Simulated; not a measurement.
Electronic density of states of amorphous Si16O24C16H40, density 1.20 g/cm³, on a 2×2×2 Γ-centred mesh with a Gaussian width of 0.1 eV; energies count from the Fermi level, whose place inside the gap is arbitrary. Cell and mesh are small, so fine structure isn't converged. The numbers are results of PBE, scalar-relativistic without spin-orbit coupling (plane waves to 420 eV, PAW), not measurements. Sampling: a 2×2×2 Γ-centred mesh; Fermi-Dirac width 0.02 eV; no spin polarisation. At PBE the gap lies between single levels that stand apart from the bands and hardly shift over the mesh, as band-tail or defect states do: the peaks near -0.6 and 0.6 eV. It is thus no gap between spread-out bands.

The cell was made by melting and quenching with the CHGNet potential and then relaxed with DFT. O atoms were pushed apart under 1.9 Å during the dynamics, to hinder bonds among them. The hot cell started wider than the set density and was brought back towards it in steps. It is the lowest in DFT energy of 2 quenches. It is a model cell: composition and starting density were chosen by hand, and all elements were melted together. No dispersion term was used. Its density started from a set value of 1.20 and ended at 1.20 g/cm³. Cooling (nominally 340 K/ps over its main leg) ran many orders faster than in experiment, which tends to leave more defects and strain. A cell of this size samples the disorder only roughly. The volume was held where the preparation left it, at a PBE pressure of 0.1 GPa. Cycles of charging lowered its energy after that relaxation.

(E - EF (eV), states/(eV atom)): (-12.00, 0.08); (-11.90, 0.10); (-11.80, 0.09); (-11.70, 0.09); (-11.60, 0.17); (-11.50, 0.16); (-11.40, 0.12); (-11.30, 0.07); (-11.20, 0.02); (-11.10, 0.05); (-11.00, 0.20); (-10.90, 0.28); (-10.80, 0.23); (-10.70, 0.12); (-10.60, 0.12); (-10.50, 0.13); (-10.40, 0.16); (-10.30, 0.14); (-10.20, 0.14); (-10.10, 0.25); (-10.00, 0.27); (-9.90, 0.19); (-9.80, 0.21); (-9.70, 0.25); (-9.60, 0.14); (-9.50, 0.09); (-9.40, 0.19); (-9.30, 0.14); (-9.20, 0.06); (-9.10, 0.11); (-9.00, 0.13); (-8.90, 0.22); (-8.80, 0.17); (-8.70, 0.16); (-8.60, 0.26); (-8.50, 0.32); (-8.40, 0.33); (-8.30, 0.33); (-8.20, 0.23); (-8.10, 0.18); (-8.00, 0.27); (-7.90, 0.31); (-7.80, 0.29); (-7.70, 0.36); (-7.60, 0.40); (-7.50, 0.32); (-7.40, 0.25); (-7.30, 0.33); (-7.20, 0.31); (-7.10, 0.23); (-7.00, 0.28); (-6.90, 0.25); (-6.80, 0.28); (-6.70, 0.30); (-6.60, 0.41); (-6.50, 0.49); (-6.40, 0.43); (-6.30, 0.37); (-6.20, 0.35); (-6.10, 0.34); (-6.00, 0.40); (-5.90, 0.43); (-5.80, 0.43); (-5.70, 0.47); (-5.60, 0.46); (-5.50, 0.40); (-5.40, 0.38); (-5.30, 0.32); (-5.20, 0.36); (-5.10, 0.37); (-5.00, 0.36); (-4.90, 0.38); (-4.80, 0.27); (-4.70, 0.26); (-4.60, 0.40); (-4.50, 0.48); (-4.40, 0.53); (-4.30, 0.50); (-4.20, 0.46); (-4.10, 0.44); (-4.00, 0.41); (-3.90, 0.38); (-3.80, 0.31); (-3.70, 0.19); (-3.60, 0.09); (-3.50, 0.09); (-3.40, 0.28); (-3.30, 0.30); (-3.20, 0.25); (-3.10, 0.21); (-3.00, 0.11); (-2.90, 0.02); (-2.80, 0.08); (-2.70, 0.25); (-2.60, 0.22); (-2.50, 0.06); (-2.40, 0.00); (-2.30, 0.00); (-2.20, 0.00); (-2.10, 0.00); (-2.00, 0.00); (-1.90, 0.00); (-1.80, 0.00); (-1.70, 0.00); (-1.60, 0.00); (-1.50, 0.00); (-1.40, 0.02); (-1.30, 0.09); (-1.20, 0.09); (-1.10, 0.02); (-1.00, 0.00); (-0.90, 0.00); (-0.80, 0.00); (-0.70, 0.04); (-0.60, 0.11); (-0.50, 0.05); (-0.40, 0.00); (-0.30, 0.00); (-0.20, 0.00); (-0.10, 0.00); (0.00, 0.00); (0.10, 0.00); (0.20, 0.00); (0.30, 0.00); (0.40, 0.00); (0.50, 0.05); (0.60, 0.11); (0.70, 0.05); (0.80, 0.00); (0.90, 0.00); (1.00, 0.00); (1.10, 0.01); (1.20, 0.08); (1.30, 0.19); (1.40, 0.26); (1.50, 0.22); (1.60, 0.08); (1.70, 0.06); (1.80, 0.11); (1.90, 0.14); (2.00, 0.16); (2.10, 0.15); (2.20, 0.13); (2.30, 0.11); (2.40, 0.11); (2.50, 0.16); (2.60, 0.19); (2.70, 0.18); (2.80, 0.18); (2.90, 0.20); (3.00, 0.20); (3.10, 0.23); (3.20, 0.26); (3.30, 0.28); (3.40, 0.29); (3.50, 0.29); (3.60, 0.28); (3.70, 0.26)

The level gap on this mesh is 1.19 eV; the broadening fills part of it in the curve.
